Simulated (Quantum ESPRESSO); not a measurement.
**Sensitivity of a calculation on a (101) slab of Ni (cut from a parent of space group no. 225; 12 atoms in the cell) to its settings**

```
Ni
1.0
    3.50851     0.00000     0.00000
    0.00000     4.96178     0.00000
    0.00000     0.00000    18.14320
Ni
12
Direct
  0.00000   0.62500   0.39842
  0.50000   0.37500   0.33070
  0.00000   0.12500   0.39842
  0.50000   0.87500   0.33070
  0.00000   0.12500   0.53386
  0.50000   0.87500   0.46614
  0.00000   0.62500   0.53386
  0.50000   0.37500   0.46614
  0.00000   0.62500   0.66930
  0.50000   0.37500   0.60158
  0.00000   0.12500   0.66930
  0.50000   0.87500   0.60158
```
Moments meant for the start (each program seeds them in its own way; μB, in the order of the atoms Ni Ni Ni Ni Ni Ni Ni Ni Ni Ni Ni Ni): 2.0 2.0 2.0 2.0 2.0 2.0 2.0 2.0 2.0 2.0 2.0 2.0.

Base run A: PBE, PSlibrary PAW (PBE) pseudopotentials run with Quantum ESPRESSO, self-consistent single point.

Its settings: ecutwfc = 50 Ry; ecutrho = 300 Ry; occupations = smearing; smearing = cold; degauss = 0.0099958 Ry; nspin = 2; mixing_mode = local-TF; potentials = {Ni: Ni.pbe-n-kjpaw_psl.1.0.0.UPF}; K_POINTS = automatic 5 4 1 0 0 0; conv_thr = 1e-10 Ry; mixing_beta = 0.3.

The starting cell comes from a database of computed structures (which also holds hypothetical and non-ambient phases and stackings), without a prior relaxation at this level. The slab is cut from that crystal, and its faces are unrelaxed. Its lattice was rescaled in the plane by a random factor within 2.5 % of one. The magnetic order is the one reached from the typed start; others were not searched systematically. Without a gap this mesh is coarse (it stands for a supercell whose shortest in-plane vector is 18 Å).

ΔF is the free energy per atom less that of run A. 

```csv
run,diagonalization,ΔF (meV/atom),largest force (eV/Å),size of the net moment (μB/atom)
A,default,0.00,0.527,0.70
B,rmm-davidson,0.00,0.527,0.70
C,rmm-paro,0.00,0.527,0.70
```

Run B against A: The free energy hardly moves (within 1 meV/atom), the largest force stays at 0.527 eV/Å and the size of the net moment stays at 0.70 μB/atom.
